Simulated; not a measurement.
The reference is Al₂Au (space group Fm-3m, No. 225; a = 6.0611 Å; relaxed with 0.1 eV smearing). Axes: x, y, z lie along the cube axes.

Computed with an electronic-structure code, PBE, PAW, cutoff 420 eV, spin-orbit coupling left out.

Modification: a pure shear with ε_xy = ε_yx = 0.0200; the atoms relax in the strained cell.

**Question.** Predict the stress tensor and what it implies for the stiffness.

**Answer.** Stress of the strained cell less that of the base (GPa, compression positive):
```
   -0.1    -2.0     0.0
   -2.0    -0.1     0.0
    0.0     0.0     0.3
```

Then −Δσ/γ with γ = 2ε = 0.0400 gives secant stiffness values (nonlinear terms included at this strain): C66 ≈ 49 GPa.

As a check, the harmonic strain energy −½ V₀ Δσ:ε is 4.6 meV/atom; the computed energy rise is 4.6 meV/atom.

Whether these cells are dynamically stable was not tested.
